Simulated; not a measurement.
Cell and atoms of amorphous Si29O70H4 on silicon (110): The first 84 atoms are the crystal; the cell repeats, so the film has two interfaces. The lateral cell is the crystal's; the film's thickness and make-up were set by hand, and it can trade atoms with the crystal's faces.

The film was packed at random, melted and quenched on the CHGNet potential while the crystal's atoms were held, annealed with the faces free, and all was then relaxed with DFT. O atoms were pushed apart under 1.9 Å during the dynamics, to hinder bonds among them. The hot cell started wider than the set density and was brought back towards it in steps. It is the lowest in DFT energy of 8 quenches. It is a model cell: composition and starting density were chosen by hand. No dispersion term was used.

```xyz
187
Lattice="10.9400 0.0000 0.0000 0.0000 11.6036 0.0000 0.0000 0.0000 26.1271" Properties=species:S:1:pos:R:3 pbc="T T T"
Si     3.9707     0.0848     0.3224
Si     9.9699     2.3009     0.5993
Si     4.4480     3.5232    25.4536
Si     0.2410     6.1000    25.9929
Si     4.4806     8.0197     0.2304
Si    10.7808     9.7899     0.8017
Si     9.3778     0.0010     0.5191
Si     5.6751     1.8029     0.2925
Si    10.1871     3.5559    24.5332
Si     6.0530     6.2014    26.1088
Si     9.1460     8.1299     0.5843
Si     5.6239     9.9808     0.3294
Si     2.6182     0.1526     2.2603
Si     0.9546     1.9406     2.0548
Si     2.3639     3.7444     1.5378
Si     1.4031     5.8980     1.9056
Si     2.9327     7.7157     2.0982
Si     1.5501     9.6519     2.3273
Si     8.0955    11.5002     2.4512
Si     6.7741     1.8360     2.4089
Si     8.3811     3.5514     2.1481
Si     7.0676     5.6382     2.1000
Si     8.0813     7.7196     2.5561
Si     6.7089     9.6453     2.4216
Si     3.9861     0.0632     4.2210
Si     0.0060     1.9600     4.2167
Si     4.2410     3.8330     4.1188
Si     0.0562     5.7813     3.9592
Si     4.1499     7.6502     4.1406
Si     0.0832     9.6660     4.1919
Si     9.6348    11.5970     4.2137
Si     5.4641     1.8811     4.3227
Si     9.5767     3.8584     4.1634
Si     5.6010     5.7449     4.0457
Si     9.6625     7.7304     4.2557
Si     5.2984     9.6930     4.2351
Si     2.7239     0.0001     6.1987
Si     1.3842     1.9298     6.1442
Si     2.7726     3.8353     5.9876
Si     1.3817     5.7457     5.9511
Si     2.7712     7.6527     6.1146
Si     1.4496     9.6246     6.1069
Si     8.2036    11.5571     6.0869
Si     6.8902     1.8954     6.1719
Si     8.2110     3.8569     6.1212
Si     6.8448     5.7860     6.0841
Si     8.1945     7.7266     6.1115
Si     6.7903     9.6532     6.0738
Si     4.1124    11.6030     8.1291
Si    10.9304     1.9321     8.0739
Si     4.1568     3.8306     7.9462
Si    10.9047     5.7614     7.8467
Si     4.0462     7.7183     8.1574
Si     0.0034     9.6448     7.9397
Si     9.6302    11.5870     7.9358
Si     5.5477     1.8970     8.1245
Si     9.5482     3.8474     8.0728
Si     5.4596     5.8089     8.0410
Si     9.6204     7.7166     7.9639
Si     5.4288     9.6416     8.0048
Si     2.6768    11.5305    10.0566
Si     1.3040     1.9075    10.0636
Si     2.5978     3.8387     9.7158
Si     1.2850     5.8129     9.7511
Si     2.6657     7.6765    10.1592
Si     1.3320     9.5961     9.8468
Si     8.2894    11.5138     9.8261
Si     6.9544     1.8726    10.0860
Si     8.2895     3.8984    10.1016
Si     6.9442     5.8289     9.8990
Si     8.3168     7.6934     9.8797
Si     6.9505     9.6001     9.7809
Si     4.0640    11.2236    11.9672
Si     0.0993     2.4182    12.1204
Si     3.7036     4.1215    11.7053
Si     0.3338     6.0651    11.8802
Si     2.6317     7.3764    12.7694
Si    10.8067    10.0324    11.6018
Si     9.9287     0.5045    12.6585
Si     5.5223     1.5341    11.9745
Si     9.7051     4.2984    12.0108
Si     5.8037     6.3634    11.8927
Si     9.4550     7.4420    11.9246
Si     5.8202     9.5789    11.7988
Si     7.7584     5.7482    16.3763
Si     3.1216     7.1303    21.5770
Si     9.5726    11.2186    17.5296
Si     4.7938     5.6545    17.8015
Si     8.5826     8.0846    22.5313
Si     1.8499    11.0320    24.0362
Si     3.6260    11.0494    18.2388
Si     7.3894     9.9646    24.7999
Si     2.4811     2.0523    19.0037
Si     4.3617     8.1979    19.2227
Si     7.5038     5.5131    24.2269
Si     1.9634     3.5533    14.1531
Si    10.4035     1.3374    19.6990
Si    10.1826     0.5432    22.7042
Si     0.6102     8.1727    23.6930
Si     3.8498     4.3450    20.5864
Si     5.4214     3.3917    23.1492
Si     7.8514     5.6705    13.9132
Si     3.4278     8.7658    23.4330
Si     8.2797     2.3829    17.8056
Si     7.1992    11.5204    13.8375
Si     5.5382    10.3523    16.0517
Si     7.2688     1.0691    23.8993
Si     8.0790     5.0957    21.3084
Si     3.1815    10.2629    13.9796
Si     1.2991    10.3940    16.2893
Si     7.3687     7.7323    19.7758
Si     3.8118     3.2065    16.4503
Si     7.6996     8.5947    17.5419
O      0.3021     4.6792    25.2385
O      8.2371     7.3289    16.6465
O      3.0667     5.5304    21.4741
O      1.9867     7.8814    22.6604
O      9.9255     8.9556    12.4150
O      3.5444     8.2565    24.9283
O      3.2236     2.9115    14.9715
O      6.3075     5.5954    17.1987
O      8.8075     0.2287    13.8009
O      6.3635     2.0714    22.9492
O      7.0405     1.6600    25.4310
O      8.1071     6.4751    22.8178
O      8.7944     9.7928    17.4831
O      0.9174     1.7315    19.1202
O      7.9561     8.5415    25.6731
O      0.8853     7.1357    24.8622
O      5.5274     7.9778    12.1801
O     10.4427     1.3448    21.3048
O      2.3902     8.9735    13.3254
O      3.0739    10.3138    23.0893
O      4.8959     5.0698    25.7438
O      8.6214     0.8938    17.1239
O      2.9200     3.4502    26.0999
O      2.1842    10.6131    17.6423
O      2.1297    10.9999    15.0147
O      0.7689     0.5076    23.4474
O      1.0466     8.7777    16.1797
O      8.7113     4.3644    13.3882
O      2.7654     2.5244    17.4875
O      3.8227     4.8312    16.7862
O      1.0241     2.3807    13.5290
O      6.4089     4.7491    23.2076
O      4.2400     9.7889    19.0571
O      2.6991     0.0225    25.2778
O      4.3485     7.8677    22.4168
O      2.7756     3.2670    20.0478
O      6.8836    10.2010    12.9312
O      9.6414     6.6305     0.0405
O      4.7252    11.3596    17.0662
O      6.6269    11.1922    23.8083
O      4.3101     7.2229    17.9097
O      8.5441     7.0178    13.2654
O      5.7519     7.9080    20.0409
O      7.7237     9.1125    23.3592
O      6.2707     9.1515    16.9160
O      6.7247    11.2206    15.3580
O      8.6807     4.4603    24.5516
O      9.4574    11.2605    11.1771
O      3.4198     0.7196    19.2490
O      3.6708     3.6623     2.5537
O      4.4828     9.7796    14.9317
O      1.0447     4.5209    15.1013
O      9.3022     2.4291    19.1344
O      3.0330     7.7749    20.1135
O      7.6635     6.0941    20.0699
O     10.2138     8.0571    22.8040
O      8.6395    10.9873    25.2772
O     10.0371    11.4591    19.0886
O      6.4667     1.2787    13.3144
O      4.3930     5.6004    11.5770
O      4.6812     5.0047    19.3302
O      0.9170     9.6666    24.2387
O      8.8382     1.2172    23.3726
O      2.6038     4.3466    12.8930
O     10.8274    11.1939    16.4889
O      4.7925     3.5818    21.6361
O      4.7609     2.9719    12.2028
O      8.3276     8.3941    20.9397
O      6.3272     5.6582    13.2960
O      0.3046    11.0982    12.7890
H      9.8779    10.7352    22.4042
H      0.5475     8.4818    15.4024
H      1.4875     5.3070    15.4586
H      5.1769     2.6611    16.5719
```

Method: PBE, scalar-relativistic without spin-orbit coupling (plane waves to 420 eV, PAW). Sampling: a 2×2×1 Γ-centred mesh; Fermi-Dirac width 0.01 eV; collinear spin, started from moments on atoms (at the end a net moment of 0.0 μB, with unpaired spins of both signs, a broken-symmetry state; no other order was tried). On the 2D mesh stress components reach 1.1 GPa and force components 0.16 eV/Å. The crystal spans z = 24.5 to 12.8 Å across the cell's face (c = 26.1 Å).

The quench (nominally 580 K/ps over its main leg) was far faster than any real one, so the model tends to hold more defects than a real film. Values belong to this one cell and scatter from quench to quench.

log10 of the states by slice (weights in the atoms' Voronoi cells, binned by the atoms' height, so slices without atoms are blank; states per eV and 1 Å slice, plus 0.01; Gaussian width 0.15 eV), x = z in Å, y = E - EF in eV:

```
|86969798888887457748677778|
|86969798888887457747576778|
|86969698888887446636466668|
|86969698888877445725466667|
|86969698888876335825355667|
|86958688888876334614245567|
|75858687877775232304164556|
|74847577777765123306285555|
|63737476666555116504053344|
|62525254443335016502021254|
|72615244344553013201032475|
|62524345455674121000022364|
|31424354344553013100000122|
|63626365555555026502000235|
|85838576676765126502012456|
|85848687777765123100022557|
|85958687777865221000023567|
|86959698887876221001023667|
|86959798888876221101033667|
|86969698888876322402034668|
|86969798888877325825144678|
|86969798898877425825154768|
|86969798888877434515265768|
|86969698888877536626376868|
|86969698888887657637477879|
|86969698888888879857477889|
|86859698887889889978578889|
|86858688877899889989678889|
|86848587777899879989788989|
|85848577777899889989788989|
|85847576677899889979789999|
|85847577677899889979789999|
|85847576676899779979788989|
|85847576676899879979889989|
```
Scale: ten equal steps from -2.000 (start of '0') to 1.027 (end of '9'), in the order '0123456789'; x runs from 0.502 to 25.6, y from -6.00 (bottom) to 2.25 (top).

The film has filled gap states; no band offsets are read from this model.
